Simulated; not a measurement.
The parent structure is Cu in the fcc (Cu type) structure (space group Fm-3m, No. 225; a = 3.5638 Å).

Structures relaxed with PBEsol, scalar-relativistic without spin-orbit coupling.

Base:

Simulated powder pattern, Cu Kα1, λ = 1.54056 Å (kinematic, ideal powder, no thermal factors, no anomalous dispersion; the 10 strongest lines at most, above 2 %, up to 2θ = 90°):

| 2θ (°) | I/Imax (%) | hkl |
|---|---|---|
| 43.97 | 100 | (111) |
| 51.23 | 47 | (200) |
| 75.37 | 26 | (220) |

Perturbation: a fraction x = 0.667 of the Cu sites is given to Ag, ordered in a cell of 3 atoms (starting symmetry P-3m1) and fully relaxed.

Starting cell:

```yaml
crystal:
  lattice:
    - [-1.95218, 0.00000, -1.95218]
    - [1.95218, -1.95218, 0.00000]
    - [-3.90436, -3.90436, 3.90436]
  atoms:
    - { symbol: Ag, position: [0.00000, 0.00000, 0.00000] }
    - { symbol: Ag, position: [0.33333, 0.66667, 0.66667] }
    - { symbol: Cu, position: [0.66667, 0.33333, 0.33333] }
```

Predict the new powder pattern.


Simulated powder pattern, Cu Kα1, λ = 1.54056 Å (kinematic, ideal powder, no thermal factors, no anomalous dispersion; the 10 strongest lines at most, above 2 %, up to 2θ = 90°):

```csv
2θ (°),d (Å),I/Imax (%),hkl
26.84,3.319,5.9,(002)
39.52,2.279,100,(101)
40.75,2.212,28,(003)
46.32,1.958,59,(012)
66.73,1.401,19,(110)
68.45,1.370,18,(104)
80.41,1.193,11,(021)
81.22,1.183,20,(113)
82.83,1.164,9.1,(015)
85.08,1.139,9.4,(202)
```

The indices refer to each structure's own conventional cell; one index is shown for lines that coincide. The space group is now P-3m1 (No. 164).

Each cell is one ordered arrangement of few atoms, which overstates ordering effects compared with a random alloy. Stability against distortions was not tested. The final runs are not spin-polarised.
